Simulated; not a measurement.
Base system: SnSe in the GeS type structure (space group Pnma, No. 62; a = 11.230 Å, b = 4.112 Å, c = 4.236 Å).

It is then changed as follows: every Se is replaced by O, then cell and atoms are relaxed.

Levels (PAW, earlier PAW set): PBEsol-D3(BJ) (420 eV, spin-orbit coupling left out); HSE06 (420 eV, no spin-orbit coupling).

The geometry is relaxed with PBEsol-D3(BJ).

* **PBEsol-D3(BJ) band gap**: 1.07 eV

### Question
What does HSE06 give at this geometry for the band gap?

### Answer
The band gap rises by 0.74 eV (1.07 eV → 1.81 eV).

Single points use the geometry relaxed with PBEsol-D3(BJ). HSE06 was sampled on its mesh, a few special points and the semilocal edge points, so its gap is an upper bound. No phonon test of stability was made. As relaxed here, SnO is a hypothetical phase, not in the database extracts checked. SnO changed shape or symmetry markedly on relaxing and may have left the parent's structure type.
